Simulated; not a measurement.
A 48-atom cell of Pd on the Ru site in hcp Ru, charge 0, off equilibrium (a step of a relaxation). The numbers are results of PBE, PAW (plane waves to 420 eV), not measurements. 4×4×4 shifted k-points, no spin polarisation. The relaxation began from host sites. No random moves were made, so the site's symmetry is held.

```
48
Lattice="8.164 0.000 0.000 0.000 9.427 0.000 0.000 0.000 8.586" Properties=species:S:1:pos:R:3 pbc="T T T"
Pd     0.000     1.570     1.073
Ru     0.000     3.155     3.258
Ru     1.376     0.779     3.257
Ru     1.372     3.957     1.073
Ru     0.000     1.572     5.366
Ru     0.000     3.155     7.475
Ru     1.376     0.779     7.476
Ru     1.359     3.935     5.366
Ru     0.000     6.290     1.073
Ru     0.000     7.861     3.223
Ru     1.362     5.505     3.224
Ru     1.383     8.619     1.073
Ru     0.000     6.292     5.366
Ru     0.000     7.861     7.510
Ru     1.362     5.505     7.508
Ru     1.368     8.641     5.366
Ru     2.769     1.568     1.073
Ru     2.722     3.144     3.224
Ru     4.082     0.777     3.227
Ru     4.082     3.931     1.073
Ru     2.728     1.569     5.366
Ru     2.722     3.144     7.508
Ru     4.082     0.777     7.506
Ru     4.082     3.922     5.366
Ru     2.711     6.284     1.073
Ru     2.723     7.847     3.222
Ru     4.082     5.499     3.221
Ru     4.082     8.634     1.073
Ru     2.720     6.284     5.366
Ru     2.723     7.847     7.511
Ru     4.082     5.499     7.511
Ru     4.082     8.639     5.366
Ru     5.395     1.568     1.073
Ru     5.442     3.144     3.224
Ru     6.788     0.779     3.257
Ru     6.793     3.957     1.073
Ru     5.436     1.569     5.366
Ru     5.442     3.144     7.508
Ru     6.788     0.779     7.476
Ru     6.805     3.935     5.366
Ru     5.454     6.284     1.073
Ru     5.441     7.847     3.222
Ru     6.803     5.505     3.224
Ru     6.782     8.619     1.073
Ru     5.444     6.284     5.366
Ru     5.441     7.847     7.511
Ru     6.803     5.505     7.508
Ru     6.796     8.641     5.366
```

### Question
Which atoms (counted from 1) feel the largest forces, and how much energy is released by the end of this relaxation?

### Answer

| atom | Fx | Fy | Fz | size (eV/Å) |
|---|---|---|---|---|
| Ru17 | -0.26 | 0.00 | 0.00 | 0.26 |
| Ru33 | 0.26 | 0.00 | 0.00 | 0.26 |
Relaxation lowers the energy by 0.017 eV.
